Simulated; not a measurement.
The starting structures come from a database of crystals and need not be the phases stable at ambient conditions.

By PBEsol, the system below comes out a metal.

Without scattering a metal conducts by its projected Fermi surface.

Input:

```yaml
crystal:
  lattice:
    - [2.52032, 0.00000, 0.00000]
    - [0.00000, 2.52032, 0.00000]
    - [0.00000, 0.00000, 2.52032]
  atoms:
    - { symbol: Be, position: [0.00000, 0.00000, 0.00000] }
    - { symbol: Co, position: [0.50000, 0.50000, 0.50000] }
```

Space group of this cell: Pm-3m, CsCl type. The cell is strained (all lengths scaled by 0.98); by PBEsol its mean pressure is 12.9 GPa.

Converged moments, in the order of the atoms: 0.01 and −0.34 μB, so spin up is the minority spin.

The current flows along the normal of the first two printed cell vectors, the (001) plane of the conventional cell. No spin-orbit coupling; the value is a mean over 0.1 eV about the Fermi level. The run is spin-polarised; the ferromagnetic order is imposed and was not compared with others.

Q: Predict the ballistic conductance per area from PBEsol.

A: 1.6 × 10¹⁵ S/m² for both spins, 1.0 from spin up and 0.56 from spin down (polarisation 30 %).
